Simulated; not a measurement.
## How the lattice parameter a of LiAlO2 (R-3m, No. 166, 4 atoms in the primitive rhombohedral cell, a given for the conventional hexagonal cell; start mp-8001; a measured phase of this formula has another space group) moves with the method

No measured value is used here.

```json
[
 {"level (code)": "LDA", "value (Å)": "2.772"},
 {"level (code)": "PBE", "value (Å)": "2.826"},
 {"level (code)": "PBE-D4", "value (Å)": "2.807"},
 {"level (code)": "r²SCAN", "value (Å)": "2.797"}
]
```

LDA, PBE, PBE-D4, r²SCAN: the relaxation could not lower the start's symmetry, so the cell can be a saddle point above a distorted one. The program's density-functional and Hartree–Fock values are scalar-relativistic unless marked +SOC, with PAW data made under PBE.

A start named mp-… is a Materials Project structure, which need not be a measured phase.

The program is an electronic-structure code.
